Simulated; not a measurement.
The structure below was relaxed with PBE (PAW, no spin-orbit coupling), earlier PAW set, at pressure −1 GPa.

Space group I4₁/amd, origin choice 1 (No. 141); a = 6.6910 Å, b = 6.6910 Å, c = 6.0300 Å, α = 90.00°, β = 90.00°, γ = 90.00°

```json
[
 {"atom": "O", "site": "16h", "symmetry": ".m.", "x": "0.3164", "y": "0.0000", "z": "0.0696"},
 {"atom": "Si", "site": "4b", "symmetry": "-4m2", "x": "0.0000", "y": "0.0000", "z": "0.5000"},
 {"atom": "Zr", "site": "4a", "symmetry": "-4m2", "x": "0.0000", "y": "0.0000", "z": "0.0000"}
]
```

Write out a cell with all atoms.


```
ZrSiO4
1.0
    6.69104     0.00000     0.00000
    0.00000     6.69104     0.00000
    0.00000     0.00000     6.03004
O Si Zr
16 4 4
Cartesian
  3.34552   2.11716   4.94209
  3.34552   1.22836   2.59545
  3.34552   5.46267   2.59545
  0.00000   1.22836   1.92707
  1.22836   0.00000   4.10296
  4.57388   0.00000   0.41957
  2.11716   0.00000   0.41957
  2.11716   3.34552   1.08794
  0.00000   5.46267   1.92707
  0.00000   4.57388   5.61047
  0.00000   2.11716   5.61047
  3.34552   4.57388   4.94209
  4.57388   3.34552   1.08794
  1.22836   3.34552   3.43458
  5.46267   3.34552   3.43458
  5.46267   0.00000   4.10296
  0.00000   0.00000   3.01502
  3.34552   0.00000   1.50751
  3.34552   3.34552   0.00000
  0.00000   3.34552   4.52253
  0.00000   3.34552   1.50751
  0.00000   0.00000   0.00000
  3.34552   0.00000   4.52253
  3.34552   3.34552   3.01502
```
This is the conventional cell.

Load acts through the strain it causes; cell and atoms are relaxed under it. Stability against distortions was not tested. The cell was made from ZrSiO₄ (space group I4_1/amd, No. 141) by this change: pressure −1 GPa.
